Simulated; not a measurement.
Start from HfS2 in the CdI2 type structure (space group P-3m1, No. 164; layered, stacked along the Cartesian z axis).

```yaml
crystal:
  lattice:
    - [3.54747, 0.00000, 0.00000]
    - [-1.77374, 3.07220, 0.00000]
    - [0.00000, 0.00000, 5.57681]
  atoms:
    - { symbol: Hf, position: [0.00000, 0.00000, 0.00000] }
    - { symbol: S, position: [0.33333, 0.66667, 0.26190] }
    - { symbol: S, position: [0.66667, 0.33333, 0.73810] }
```

The other end (x = 1) is ZrS$_{2}$ in the CdI2 type structure (space group P-3m1, No. 164; layered, stacked along the Cartesian z axis): 20.48 Å³/atom, gap 0.29 eV.

Method: PBEsol-D3(BJ), PAW, 420 eV (no spin-orbit coupling).

Base values:

| Item | Result |
|---|---|
| Valence-band top at Γ | 0.00, -0.29, -0.29 eV |
| Volume per atom | 20.26 Å³ |

It is then changed as follows: Zr replaces 33.3 % of the Hf, ordered in a cell of 9 atoms (starting symmetry R-3) and fully relaxed.

Starting cell:

```xyz
9
Lattice="-5.3275 -3.0758 0.0000 -5.3275 3.0758 0.0000 -3.5517 0.0000 -5.5834" Properties=species:S:1:pos:R:3 pbc="T T T"
Hf     0.0000     0.0000     0.0000
Hf    -7.1034     0.0000     0.0000
Zr    -3.5517     0.0000     0.0000
S     -8.8792    -1.0253    -4.1211
S     -5.3275    -1.0253    -4.1211
S     -7.1034     2.0506    -4.1211
S     -7.1034    -2.0506    -1.4623
S     -8.8792     1.0253    -1.4623
S     -5.3275     1.0253    -1.4623
```

Task: How does this affect the gap character?

Result: The gap character (in this cell's own zone, which can be folded) is indirect, Γ → L.

Task: What happens to the valence-band top at Γ?

Result: The valence-band top at Γ (three highest levels, from the VBM) goes from 0.00, -0.29, -0.29 eV to 0.00, -0.31, -0.31 eV.

Task: Estimate the effect on the volume per atom.

Result: The volume per atom grows by 0.07 Å³ (20.26 Å³ → 20.33 Å³).

These are small ordered cells, not random alloys; other orderings at the same x differ. With Hf present, leaving out spin-orbit coupling can change the band edges. Whether these cells are dynamically stable was not tested. A zero or small gap of ZrS2 can be the functional's error rather than a property of the material. Labels are those of the standard path for the cell's own space group.
